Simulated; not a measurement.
A junction of GaP and AlAs (wurtzite type) with the (10-10) plane, the lattice of GaP, plain interfaces has a valence offset of +0.13 eV and a conduction offset of -0.09 eV (AlAs less GaP; cell of 4/4 layers).

Plane-wave PAW runs of the program at 420 eV without spin–orbit coupling: superlattices relaxed at PBE give the line-up of the potential, and HSE06 the edges of the strained bulks, on coarser meshes and at the points of PBE's edges. Conduction edges are the lowest valleys, and lattices are PBE's, which mostly lie over measured ones. Materials are held in the type named, stable or not, and perovskites are cubic and untilted by symmetry.

The pair is picked from cases where an offset moves by 0.05 eV or more; larger jumps than 0.2 eV per 1 % of strain, or 0.6 eV, are left out as doubtful line-ups.

Question: How do they change on going to the (11-20) plane (cell of 7/7 layers)?

Answer: The valence offset moves by -0.05 eV to +0.08 eV, and the conduction offset moves by -0.27 eV to -0.36 eV.
